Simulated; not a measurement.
System: ZrAl3 (I4/mmm, No. 139). Method: r²SCAN (plane waves, PAW).

Total energies, extrapolated to zero smearing (they compare only within this program, potentials and cutoff):

```json
[
 {"system": "ZrAl3 (I4/mmm, No. 139), relaxed", "energy (eV/atom)": "-1454.5928"},
 {"system": "hcp Zr", "energy (eV/atom)": "-4195.0245"},
 {"system": "fcc Al", "energy (eV/atom)": "-540.4103"}
]
```

Q: Work out the enthalpy of formation per atom.

A: ΔH_f ≈ ΔE = -1454.5928 − [1 × (-4195.0245) + 3 × (-540.4103)]/4 = -0.529 eV/atom (0 K, no vibrations). The reference value is -0.502 ± 0.01 eV/atom (measured, 298 K, copied from a table, unchecked, not corrected to a static lattice; as tabulated in Wang et al. (2021), doi:10.1038/s41598-021-94550-5), a difference of -0.027 eV/atom.

The PAW data were made under PBE.
